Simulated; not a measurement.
Base system: InAs in the zinc blende structure (space group F-43m, No. 216).

```yaml
crystal:
  lattice:
    - [0.00000, 3.04346, 3.04346]
    - [3.04346, 0.00000, 3.04346]
    - [3.04346, 3.04346, 0.00000]
  atoms:
    - { symbol: As, position: [0.75000, 0.75000, 0.75000] }
    - { symbol: In, position: [0.00000, 0.00000, 0.00000] }
```

The other end (x = 1) is CdAs in the zinc blende structure (space group F-43m, No. 216; a hypothetical phase, not in the database extracts checked): 27.16 Å³/atom, gap zero; this end may not be an ambient phase.

The values are results of an electronic-structure code, PBEsol, PAW, cutoff 420 eV, no spin-orbit coupling, not measurements.

Before the change:

The volume per atom is 28.19 Å³.

Modification: Cd replaces 66.7 % of the In, ordered in a cell of 6 atoms (starting symmetry P3m1) and fully relaxed.

Tabulated Pauling electronegativity and covalent radius: In 1.78, 1.42 Å; Cd 1.69, 1.44 Å.

Starting cell:

```yaml
crystal:
  lattice:
    - [-3.01853, 0.00000, -3.01853]
    - [3.01853, -3.01853, 0.00000]
    - [-6.03705, -6.03705, 6.03705]
  atoms:
    - { symbol: As, position: [0.00000, 0.00000, 0.75000] }
    - { symbol: As, position: [0.33333, 0.66667, 0.41667] }
    - { symbol: As, position: [0.66667, 0.33333, 0.08333] }
    - { symbol: In, position: [0.00000, 0.00000, 0.00000] }
    - { symbol: Cd, position: [0.33333, 0.66667, 0.66667] }
    - { symbol: Cd, position: [0.66667, 0.33333, 0.33333] }
```

Predict the new mean first-shell distances.

The mean first-shell distances comes out as In–As 2.615 Å (end compound 2.636 Å), Cd–As 2.617 Å (end compound 2.603 Å).

What happens to the volume per atom?

The volume per atom drops by 0.71 Å³ to 27.48 Å³.

These are small ordered cells, not random alloys; other orderings at the same x differ. Stability against distortions was not tested. The final runs are not spin-polarised. An odd electron count without spin: CdAs. The zero or small gap of InAs can change with the level of theory.
